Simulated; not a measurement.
The reference is HgS in the zinc blende structure (space group F-43m, No. 216).

```
HgS
1.0
    0.00000     2.99579     2.99579
    2.99579     0.00000     2.99579
    2.99579     2.99579     0.00000
Hg S
1 1
Direct
  0.00000   0.00000   0.00000
  0.25000   0.25000   0.25000
```

Cartesian axes are those of the cell as printed.

Level of theory: PBE, PAW, cutoff 420 eV, without spin-orbit coupling.

Before the change:

```
Quantity                        Result
-----------------------------  -------
Pressure                       0.0 GPa
Shortest interatomic distance  2.594 Å
```

Perturbation: uniaxial strain ε_zz = −2.00 %, all other strain components held at zero, atoms relaxed at fixed cell.

Problem. Estimate the effect on the pressure.

Solution. The pressure (mean of the normal stresses, compression positive) goes from zero to 1.1 GPa.

Problem. Predict the new energy relative to the base.

Solution. The energy rises by 2.1 meV/atom.

Problem. What happens to the shortest interatomic distance?

Solution. The shortest interatomic distance drops by 0.017 Å to 2.577 Å.

Stability against distortions was not tested. The final runs are not spin-polarised. Gaps under 0.05 eV, about the width of the smearing, are given as zero.
